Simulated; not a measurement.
**The (110) surface of rutile SnO2 in its 1x1 cell (cut with top plane O, bottom plane O), outermost plane spacing 1.32 Å in the ideal cut**

All values below come from HSE06, at the PBE geometry (plane waves to 420 eV, PAW).

Slab: 24 atoms, O16Sn8, 12.9 Å thick at the start; k 5x3x1, smearing 0.025 eV, dipole-corrected; single point; on the structure that PBE left under its start's symmetry; no spin, no spin-orbit, no U.

```
Item                                                                                        Value
-------------------------------------------------------------------  ----------------------------
surface energy (mean of both faces)                                                    1.20 J/m^2
ionisation potential (bulk valence edge below the top vacuum level)                       9.23 eV
electron affinity (the ionisation potential less the bulk band gap)                       6.85 eV
cost                                                                 very roughly 24 core-minutes
```
